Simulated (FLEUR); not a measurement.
Short convergence ladders for Cd (P-3m1, 2 atoms in the cell)

```
CELL_PARAMETERS angstrom
      1.48553    -2.57301     0.00000
      1.48553     2.57301     0.00000
      0.00000     0.00000     5.60314
ATOMIC_POSITIONS crystal
  Cd 0.33333 0.66667 0.25892
  Cd 0.66667 0.33333 0.75000
```

Base method: PBE, all-electron FLAPW (FLEUR), scalar-relativistic valence.

Base settings: Kmax = 3.8 1/bohr; GmaxXC = 15.2 1/bohr; xcFunctional = pbe; jspins = 1; l_soc = F; mode = hist; fermiSmearingEnergy = 0.00367493 Htr; mesh (inpgen div1-3) = 6 6 3; inpgen gamma flag = true; Gmax = 15.2 1/bohr.

Core times come from one kind of shared machine, to one figure; runs under 30 s give none.

**Shifted k-point meshes**

In this ladder: kpt_gamma = false.

Only quantities that move along the ladder and can be compared are tabulated.

```csv
kpt_div,free energy less the last step's (meV/atom),core time / last (rough)
4 4 2,40.41,–
8 8 4,-7.65,0.1
12 12 6,0.65,0.4
16 16 8,0.00,1
```

Coarsest kpt_div that holds the free energy within 5 meV/atom of the last step, with all finer ones: 12 12 6, at about 0.4 of the last step's time; the step before is off by 7.6 meV/atom.

**The k-point mesh at a smearing width of 0.3 eV**

In this ladder: fermiSmearingEnergy = 0.0110248 Htr. Moved along: kpt_gamma.

Only quantities that move along the ladder and can be compared are tabulated.

```tsv
kpt_div	free energy less the last step's (meV/atom)	largest difference of a force vector from the last step's (eV/Å)
5 5 2	70.23	0.048
7 7 3	-23.78	0.009
14 14 7	0.24	0.001
17 17 8	0.00	0.000
```

Coarsest kpt_div that holds the free energy within 2 meV/atom of the last step, with all finer ones: 14 14 7; the step before is off by 24 meV/atom.

Coarsest kpt_div that holds the forces within 0.01 eV/Å of the last step, with all finer ones: 7 7 3; the step before is off by 0.048 eV/Å.

**The mesh under tetrahedron occupations**

In this ladder: mode = tetra; fermiSmearingEnergy = 0.0001 Htr.

Only quantities that move along the ladder and can be compared are tabulated.

| kpt_div | free energy less the last step's (meV/atom) | largest difference of a force vector from the last step's (eV/Å) | core time / last (rough) |
|---|---|---|---|
| 5 5 3 | 125.93 | 0.050 | 0.06 |
| 7 7 3 | 92.83 | 0.018 | 0.06 |
| 8 8 4 | 79.81 | 0.022 | 0.08 |
| 12 12 6 | 30.99 | 0.005 | 0.2 |
| 15 15 7 | 17.84 | 0.002 | 0.3 |
| 24 24 11 | 0.00 | 0.000 | 1 |

Coarsest kpt_div that holds the free energy within 5 meV/atom: not settled: the last two steps still differ by 18 meV/atom, over half the tolerance, so the ladder does not show it.

Coarsest kpt_div that holds the forces within 0.01 eV/Å of the last step, with all finer ones: 12 12 6, at about 0.2 of the last step's time; the step before is off by 0.022 eV/Å.

On the base run: the starting cell has typed, rounded lattice constants, without a prior relaxation at this level. Its lattice was rescaled by up to half a per cent. One atom was moved a little off its site on purpose. Values depend on the basis (sphere radii, cutoffs, local orbitals), which need not be converged.
